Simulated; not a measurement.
# Co2C, pressure series

The parent structure is Co₂C (space group Pnnm, No. 58; a = 4.3011 Å, b = 4.3141 Å, c = 2.8403 Å; non-magnetic).

Cell and atoms are relaxed at each pressure.

Method: DFT with PBEsol, PAW potentials and a 420 eV plane-wave cutoff, without spin-orbit coupling.

```csv
P (GPa),V (Å³/atom)
-2.00,8.846
-0.99,8.814
0.30,8.775
0.70,8.763
1.50,8.739
3.00,8.695
5.00,8.639
7.50,8.571
10.00,8.506
```

### Question
Fit a third-order Birch–Murnaghan equation of state.

### Answer
Least squares on P(V) = (3B₀/2)[(V₀/V)^(7/3) − (V₀/V)^(5/3)]·[1 + (3/4)(B₀′ − 4)((V₀/V)^(2/3) − 1)] gives V₀ = 8.78 Å³/atom, B₀ = 289 GPa and B₀′ = 4.7.

Load acts through the strain it causes; cell and atoms are relaxed under it. Whether these cells are dynamically stable was not tested. Competing high-pressure phases were not computed. Starting moments died away, wholly or in part, for the base; another magnetic solution may exist. All final runs are without spin polarisation.
